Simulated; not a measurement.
# Step by step: energy change on adding H to slab B from H2 (gas)

We look at the energy change on adding H to slab B from H2 (gas). Reaction: cell B + 1/2 H2 (gas) → cell A. The sign is products less reactants.

A: a slab of Pt (fcc, Fm-3m) cut along (111), 10 atoms, hexagonal cell of 2.81 Å (6.8 Å²), symmetry P3m1 within 0.02 Å, 19.3 Å thick under 16 Å of vacuum, in-plane vectors held at the crystal's; planes from bottom to top: Pt × 9 | H, its two faces unlike (dipole correction applied); added, foreign or displaced atoms, above the top plane: H bound to 3 Pt at 1.86 Å; against B it holds H more, on a cell with one atom a plane. Spin state of A with PBE: run without spin.

B: a slab of Pt (fcc, Fm-3m) cut along (111), 9 atoms, hexagonal cell of 2.81 Å (6.8 Å²), symmetry P-3m1 within 0.02 Å, 18.3 Å thick under 16 Å of vacuum, in-plane vectors held at the crystal's; planes from bottom to top: Pt × 9; all atoms within 0.5 Å of the crystal's sites, in a cell too small to show a reconstruction; spin state with PBE: run without spin.

The program with PAW potentials; structures come from PBE relaxations, nuclei static, no net charge. The program runs with its PAW set soft_1. Other levels take these structures. The lattices are those relaxed with PBE, so at other levels the solids can be strained, which adds to the spread. A dispersion term (D3(BJ), or D4 for r2SCAN) was computed beside these levels and is taken off wherever the name lacks it. Spin-orbit coupling is left out. Cell A has symmetry P3m1 within 0.02 Å and got no random move, so less symmetric positions, which may lie lower, weren't tried.

Total energies of the cells in eV, at zero smearing width. They compare only within one column; the weights balance every element.

```csv
cell,atoms,weight,r2SCAN,PBEsol
A: Pt(111) slab with H,10,+1,-112859.16928,-111482.91250
B: Pt(111) slab,9,−1,-112842.74059,-111466.65182
H2 (gas),2,−1/2,-31.88931,-31.21739
```

r2SCAN: (-112859.16928) − (-112842.74059) − 1/2 × (-31.88931) = -0.484 eV.

PBEsol: (-111482.91250) − (-111466.65182) − 1/2 × (-31.21739) = -0.652 eV.

What follows from the r2SCAN value: Per mole of the reaction as written, -0.484 eV × 96.485 = -46.7 kJ.
